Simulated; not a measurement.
# Effect of isotropic strain +5.97 % on NiI2

The reference is NiI2 (space group R-3m, No. 166; a = 3.9287 Å, c = 19.8923 Å (hexagonal axes); ferromagnetic; layered, stacked along the Cartesian z axis).

Now apply this change: an isotropic linear strain of +5.97 %; the atoms relax in the strained cell.

Level of theory: r2SCAN+rVV10/PAW, no SOC. Γ-centred 10×10×10 mesh, Fermi–Dirac width 0.05 eV.

```csv
quantity,base,changed,shift
shortest interatomic distance,2.737 Å,2.823 Å,+0.086 Å
energy relative to the base (free energy F),0 meV/atom,+67 meV/atom,+67 meV/atom
band gap,0.93 eV,1.40 eV,+0.463 eV
gap character,"indirect, T → Γ–S₀ (71 % along)","indirect, k = (0.200, 0.400, 0.400) in the run's primitive reciprocal basis → k = (0.200, 0.200, -1/2) in the run's primitive reciprocal basis",–
width of the top valence band,1.48 eV,1.10 eV,-0.38 eV
magnetic state,ferromagnetic,ferromagnetic,–
largest site moment,1.41 μB,1.45 μB,+0.04 μB
largest internal atomic displacement,–,0.142 Å,–
```

Final structure:

```xyz
3
Lattice="2.0816 1.2018 7.0266 -2.0816 1.2018 7.0266 0.0000 -2.4037 7.0266" Properties=species:S:1:pos:R:3 pbc="T T T"
Ni     0.0000     0.0000     0.0000
I      0.0000     0.0000     5.5462
I      0.0000     0.0000    15.5336
```

The magnetic state is the one reached from the starting moments; the real material's order can differ, and small cells can't hold many antiferromagnetic ones. Spin-orbit coupling, missing from the scalar runs, can matter with I. No phonon test of stability was made. A gap here joins edges of opposite spin (a spin-flip gap).
